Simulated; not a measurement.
Quick settings and what they miss: Si2W (P1, 3 atoms in the cell)

Self-consistent single point.

```
CELL_PARAMETERS angstrom
     -1.60736     1.60736     3.90103
      1.60736    -1.60736     3.90103
      1.60736     1.60736    -3.90103
ATOMIC_POSITIONS crystal
  Si 0.33313 0.33165 0.99862
  Si 0.66112 0.66756 0.99883
  W  0.00575 0.00079 0.00254
```

Level of theory: LDA (PW92), default PAW files made with PBE (plane waves).

Base settings: basis.ecutwfc = 30.9 Ry; kpoints.mp_grid.grid = 11 11 14; hamiltonian.xc = lda; hamiltonian.pseudopotentials = {kind: paw} (the program's default PAW files); scf.occupations.method = cold; scf.occupations.width = 0.0073 Ry.

Tight run (finer mesh or higher cutoff; not a proven limit): basis.ecutwfc: 30.9 Ry → 43.4 Ry; kpoints.mp_grid.grid: 11 11 14 → 15 15 19; scf.convergence.dr2_threshold: default (1e-07 eV) → 1e-09 eV. It gave Fermi level (on the code's own zero) 16.47 eV; pressure -5.03 GPa; largest force (vector length) 0.383 eV/Å.

Quick runs, as changes from the base:
- A: the base itself
- B: basis.ecutwfc: 30.9 Ry → 15.4 Ry; kpoints.mp_grid.grid: 11 11 14 → 2 2 2; scf.occupations.width: 0.0073 Ry → 0.0367 Ry; kpoints.mp_grid.shift: default → 0.5 0.5 0.5; scf.convergence.dr2_threshold: default (1e-07 eV) → 0.001 eV
- C: basis.ecutwfc: 30.9 Ry → 18.4 Ry; kpoints.mp_grid.grid: 11 11 14 → 3 3 3; hamiltonian.xc: lda → pbesol; kpoints.mp_grid.shift: default → 0.5 0.5 0.5 [PBEsol]
- D: basis.ecutwfc: 30.9 Ry → 24.6 Ry; kpoints.mp_grid.grid: 11 11 14 → 6 6 6; scf.occupations.method: cold → methfessel_paxton; scf.occupations.width: 0.0073 Ry → 0.01 Ry; kpoints.mp_grid.shift: default → 0.5 0.5 0.5
- E: basis.ecutwfc: 30.9 Ry → 21.7 Ry; kpoints.mp_grid.grid: 11 11 14 → 4 4 4; kpoints.mp_grid.shift: default → 0.5 0.5 0.5; scf.convergence.dr2_threshold: default (1e-07 eV) → 0.001 eV
- F: basis.ecutwfc: 30.9 Ry → 15.4 Ry; kpoints.mp_grid.grid: 11 11 14 → 8 8 8; scf.occupations.method: cold → methfessel_paxton; scf.occupations.width: 0.0073 Ry → 0.0367 Ry; kpoints.mp_grid.shift: default → 0.5 0.5 0.5

Energies are extrapolated to zero smearing width, which holds to low order in the width alone.

Dashes: energy of C, another energy zero.

† marks runs with another functional, U, potentials or spin treatment: their distance from the tight run is not a convergence error alone.

The count of work is k-points × plane waves × bands × iterations; it is no time. 

Pressures in the table are the program's without its Pulay estimate, at a fixed set of plane waves; the tight run's value above holds the estimate.

The starting cell comes from a database of computed structures (which also holds hypothetical and non-ambient phases and stackings), without a prior relaxation at this level. Its atoms were displaced at random from the sites of space group no. 139. Spin polarisation is off. In the base run, with a pressure of about -5 GPa the cell is away from its equilibrium volume at this level.

```tsv
run	energy less tight (meV/atom)	pressure less tight (GPa)	largest miss in a force vector (eV/Å)	count of work / tight
A	0.4	-0.04	0.007	0.21
B	1444.8	-52.75	1.264	0.00023
C†	–	-11.93	0.053	0.0015
D	8.4	-0.64	0.010	0.019
E	68.3	-2.56	0.230	0.0022
F	984.8	-56.49	0.045	0.026
```

Among the runs at the tight run's level, the energy misses run from 0.4 to 1444.8 meV/atom.

Keys are those of the program.
